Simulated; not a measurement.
## What pressure 50 GPa does to TaS2

Base system: TaS₂ in the CdI2 type structure (space group P-3m1, No. 164; a = 3.366 Å, c = 5.954 Å; layered, stacked along the Cartesian z axis).

The change: a hydrostatic pressure of 50 GPa.

The values are results of r2SCAN+rVV10, scalar-relativistic without spin-orbit coupling, not measurements. Settings: 16×16×8 k-points, 0.05 eV Fermi–Dirac smearing.

The volume per atom falls by 6.09 Å³ to 13.39 Å³ and the density grows by 3.17 g/cm³ to 10.13 g/cm³. The lattice parameter a drops by 0.3269 Å (3.366 Å → 3.040 Å) and the c/a ratio decreases by 0.117 to 1.652. The shortest interatomic distance falls by 0.112 Å, from 2.467 Å to 2.355 Å and the enthalpy H = E + PV relative to the base's energy is +4.82 eV/atom. The band gap stays zero.

Final structure:

```
TaS2
1.0
    3.03954     0.00000     0.00000
   -1.51977     2.63232     0.00000
    0.00000     0.00000     5.02105
Ta S
1 2
Direct
  0.00000   0.00000   0.00000
  0.33333   0.66667   0.31279
  0.66667   0.33333   0.68721
```

Load acts through the strain it causes; cell and atoms are relaxed under it. No phonon test of stability was made. No other phases were tried under pressure. All final runs are without spin polarisation. An odd electron count without spin: TaS2.
